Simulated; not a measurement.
Start from WSe₂ (space group P6_3/mmc, No. 194; layered, stacked along the Cartesian z axis).

```xyz
6
Lattice="3.2305 0.0000 0.0000 -1.6152 2.7977 0.0000 0.0000 0.0000 12.4111" Properties=species:S:1:pos:R:3 pbc="T T T"
W      1.6152     0.9326     9.3083
W      0.0000     1.8651     3.1028
Se     1.6152     0.9326     4.7838
Se     0.0000     1.8651    10.9894
Se     0.0000     1.8651     7.6273
Se     1.6152     0.9326     1.4217
```

Cartesian axes are those of the cell as printed.

Level of theory: PBEsol-D3(BJ), no spin-orbit coupling.

Base values:

The stress is close to zero: no component exceeds 0.01 GPa.

Perturbation: a pure shear with ε_xz = ε_zx = 0.0033, atoms relaxed at fixed cell.

**Question.** How does this affect the stress?

**Answer.** The stress (xx, yy, zz, yz, xz, xy; compression positive) comes out as (0.01, 0.01, 0.01, 0.00, -0.25, 0.00) GPa.

Spin-orbit coupling, missing from the scalar runs, can matter with W. The cells carry an imposed strain or load. No phonon test of stability was made.
